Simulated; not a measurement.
Step 2 of the relaxation of W vacancy + Mo on the W site in bcc W, charge 0: positions (Å) and forces (eV/Å). Calculation: PBE, PAW (plane waves to 420 eV). 4×4×4 shifted k-points, no spin polarisation. The relaxation began from host sites. No random moves were made, so the site's symmetry is held.

```
53
Lattice="9.5529 0.0000 0.0000 0.0000 9.5529 0.0000 0.0000 0.0000 9.5529" Properties=species:S:1:pos:R:3:forces:R:3 pbc="T T T"
Mo     1.5289     1.5289     1.5289    0.7745    0.7745    0.7745
W      0.0088     0.0088     3.0940   -0.0778   -0.0778    1.1471
W      1.5761     1.5761     4.7763    0.1542    0.1542    0.0062
W     -0.0002    -0.0002     6.4516    0.0077    0.0077   -1.1365
W      1.5222     1.5222     8.0225    0.9153    0.9153   -0.8066
W      0.0088     3.0940     0.0088   -0.0778    1.1471   -0.0778
W      1.5761     4.7763     1.5761    0.1542    0.0062    0.1542
W      0.0016     3.1414     3.1414   -0.0458    0.5571    0.5571
W      1.5621     4.7721     4.7721    0.3643    0.0586    0.0586
W      0.0000     3.1468     6.4032   -0.0092    0.4899   -0.4556
W      1.5736     4.7715     7.9812    0.1902    0.0728   -0.2225
W     -0.0002     6.4516    -0.0002    0.0077   -1.1365    0.0077
W      1.5222     8.0225     1.5222    0.9153   -0.8066    0.9153
W      0.0000     6.4032     3.1468   -0.0092   -0.4556    0.4899
W      1.5736     7.9812     4.7715    0.1902   -0.2225    0.0728
W      0.0026     6.4057     6.4057   -0.0354   -0.4823   -0.4823
W      1.5206     8.0419     8.0419    0.9077   -1.0043   -1.0043
W      3.0940     0.0088     0.0088    1.1471   -0.0778   -0.0778
W      4.7763     1.5761     1.5761    0.0062    0.1542    0.1542
W      3.1414     0.0016     3.1414    0.5571   -0.0458    0.5571
W      4.7721     1.5621     4.7721    0.0586    0.3643    0.0586
W      3.1468     0.0000     6.4032    0.4899   -0.0092   -0.4556
W      4.7715     1.5736     7.9812    0.0728    0.1902   -0.2225
W      3.1414     3.1414     0.0016    0.5571    0.5571   -0.0458
W      4.7721     4.7721     1.5621    0.0586    0.0586    0.3643
W      3.1440     3.1440     3.1440    0.5310    0.5310    0.5310
W      4.7765     4.7765     4.7765    0.0187    0.0187    0.0187
W      3.1494     3.1494     6.4006    0.4743    0.4743   -0.4590
W      4.7750     4.7750     7.9919    0.0270    0.0270   -0.3830
W      3.1468     6.4032     0.0000    0.4899   -0.4556   -0.0092
W      4.7715     7.9812     1.5736    0.0728   -0.2225    0.1902
W      3.1494     6.4006     3.1494    0.4743   -0.4590    0.4743
W      4.7750     7.9919     4.7750    0.0270   -0.3830    0.0270
W      3.1440     6.4043     6.4043    0.5218   -0.4647   -0.4647
W      4.7721     7.9831     7.9831    0.0321   -0.2288   -0.2288
W      6.4516    -0.0002    -0.0002   -1.1365    0.0077    0.0077
W      8.0225     1.5222     1.5222   -0.8066    0.9153    0.9153
W      6.4032     0.0000     3.1468   -0.4556   -0.0092    0.4899
W      7.9812     1.5736     4.7715   -0.2225    0.1902    0.0728
W      6.4057     0.0026     6.4057   -0.4823   -0.0354   -0.4823
W      8.0419     1.5206     8.0419   -1.0043    0.9077   -1.0043
W      6.4032     3.1468     0.0000   -0.4556    0.4899   -0.0092
W      7.9812     4.7715     1.5736   -0.2225    0.0728    0.1902
W      6.4006     3.1494     3.1494   -0.4590    0.4743    0.4743
W      7.9919     4.7750     4.7750   -0.3830    0.0270    0.0270
W      6.4043     3.1440     6.4043   -0.4647    0.5218   -0.4647
W      7.9831     4.7721     7.9831   -0.2288    0.0321   -0.2288
W      6.4057     6.4057     0.0026   -0.4823   -0.4823   -0.0354
W      8.0419     8.0419     1.5206   -1.0043   -1.0043    0.9077
W      6.4043     6.4043     3.1440   -0.4647   -0.4647    0.5218
W      7.9831     7.9831     4.7721   -0.2288   -0.2288    0.0321
W      6.4041     6.4041     6.4041   -0.4634   -0.4634   -0.4634
W      8.0335     8.0335     8.0335   -0.9771   -0.9771   -0.9771
```

The cell's energy here lies 1.29 eV above the relaxed end, reached after 5 steps.
